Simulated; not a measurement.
Step 2 of the relaxation of Cr on the Ca site + O vacancy in rock-salt CaO, charge 0: positions (Å) and forces (eV/Å). The numbers are results of PBE, PAW (plane waves to 420 eV), not measurements. 2×2×2 shifted k-points, spin-polarised from a moment of 4 μB. The relaxation began from host sites, with small random moves.

```
63
Lattice="9.6625 0.0000 0.0000 0.0000 9.6625 0.0000 0.0000 0.0000 9.6625" Properties=species:S:1:pos:R:3:forces:R:3 pbc="T T T"
Cr    -0.0221    -0.0184    -0.0338   -0.0193    0.0356   -0.0423
Ca     0.0116     2.4882     2.3735   -0.0853   -0.3818    0.1707
Ca     2.4817     0.0127     2.3394   -0.2952   -0.1017    0.2860
Ca     2.3977     2.3891    -0.0066   -0.0149   -0.0968   -0.1048
O      0.0052     2.3897    -0.0292   -0.0097    0.1575    0.1005
O      2.4686    -0.0077    -0.0022    0.0991    0.0342   -0.1012
O      2.3989     2.4252     2.4208    0.1262   -0.0141   -0.1390
Ca    -0.0031    -0.0026     4.9771    0.1006    0.1348   -0.5628
Ca    -0.0089     2.3909     7.2649    0.1436    0.1988    0.0588
Ca     2.3996    -0.0047     7.2621    0.1719    0.0823    0.1624
Ca     2.4363     2.4237     4.8420   -0.2527   -0.1062   -0.1237
O     -0.0104    -0.0044     7.2806    0.0217   -0.0207    0.0384
O      0.0115     2.3995     4.7817   -0.1008   -0.0050    0.2405
O      2.3945     0.0046     4.8140    0.0149   -0.0354    0.0798
O      2.4212     2.4139     7.2471   -0.0657   -0.0205   -0.0200
Ca     0.0088     4.8205    -0.0004   -0.0568    0.0757   -0.3217
Ca    -0.0166     7.1818     2.3751    0.1534    0.2854    0.0095
Ca     2.4109     4.8275     2.4001    0.2036    0.0880    0.0965
Ca     2.3925     7.2718    -0.0070   -0.1295    0.0829    0.0571
O      0.0008     4.8177     2.4137   -0.0187    0.1043   -0.1065
O     -0.0245     7.2426    -0.0091    0.1548   -0.0510   -0.0427
O      2.4122     4.8333    -0.0074   -0.0487   -0.0098    0.0700
O      2.3817     7.2685     2.4045    0.1435   -0.1171    0.0039
Ca    -0.0012     4.8512     4.8305    0.0396   -0.2452    0.1590
Ca    -0.0042     7.2673     7.2503    0.0286   -0.2271    0.2983
Ca     2.4204     4.8428     7.2504   -0.0751   -0.1232   -0.0151
Ca     2.4068     7.2445     4.8346    0.0626    0.1308   -0.1904
O     -0.0010     4.8264     7.2407   -0.0112    0.0238    0.0111
O      0.0018     7.2570     4.8201   -0.0534    0.0225    0.0599
O      2.4165     4.8307     4.8262   -0.0292    0.0595   -0.0120
O      2.4101     7.2526     7.2339   -0.0278    0.0043    0.0457
Ca     4.8258    -0.0174    -0.0170    0.1169    0.1429   -0.1802
Ca     4.8328     2.4185     2.4063    0.0132    0.1296   -0.0402
Ca     7.1798    -0.0086     2.3578    0.2805    0.1052    0.1640
Ca     7.2847     2.3830    -0.0146   -0.0886   -0.0853    0.1086
O      4.8361    -0.0039     2.4134   -0.0345    0.0250   -0.0538
O      4.8353     2.4123    -0.0028    0.0081    0.0156    0.0535
O      7.2385    -0.0063     0.0237   -0.1994   -0.0062   -0.2553
O      7.2398     2.4166     2.4339    0.0191    0.0273   -0.1544
Ca     4.8320     0.0014     4.8236   -0.0686   -0.0579    0.1706
Ca     4.8414     2.4191     7.2418   -0.0959   -0.0920    0.1244
Ca     7.2744    -0.0126     7.2523   -0.3002    0.0636    0.2680
Ca     7.2360     2.4172     4.8316    0.1767   -0.0712   -0.1348
O      4.8335     0.0020     7.2301    0.0299   -0.0580    0.0332
O      4.8213     2.4149     4.8262    0.0950    0.0099   -0.0286
O      7.2540     0.0040     4.8172    0.0607   -0.0471    0.0968
O      7.2462     2.4133     7.2476    0.0628   -0.0410   -0.0409
Ca     4.8298     4.8327     0.0020    0.0222   -0.0445   -0.0182
Ca     4.8362     7.2472     2.4105   -0.0890   -0.1445    0.0280
Ca     7.2449     4.8242     2.4122   -0.1590    0.0079   -0.0107
Ca     7.2802     7.2614    -0.0090   -0.0078    0.0908    0.0385
O      4.8255     4.8481     2.4153    0.0328   -0.0796   -0.0081
O      4.8213     7.2465     0.0138    0.0579   -0.0147   -0.0700
O      7.2561     4.8420     0.0060    0.0241   -0.0943    0.0029
O      7.2797     7.2545     2.4232   -0.1936   -0.0700   -0.0363
Ca     4.8356     4.8335     4.8326   -0.0556    0.0653   -0.0220
Ca     4.8301     7.2457     7.2601    0.0079    0.0415   -0.1223
Ca     7.2468     4.8270     7.2536    0.0440    0.0339   -0.0085
Ca     7.2569     7.2518     4.8313   -0.1019    0.0082   -0.0739
O      4.8249     4.8299     7.2448    0.0580    0.0356    0.0131
O      4.8252     7.2457     4.8287    0.0494    0.0226   -0.0266
O      7.2470     4.8283     4.8310    0.0240    0.0339   -0.0210
O      7.2453     7.2383     7.2325    0.0406    0.0822    0.0376
```

The cell's energy here lies 0.14 eV above the relaxed end, reached after 10 steps.
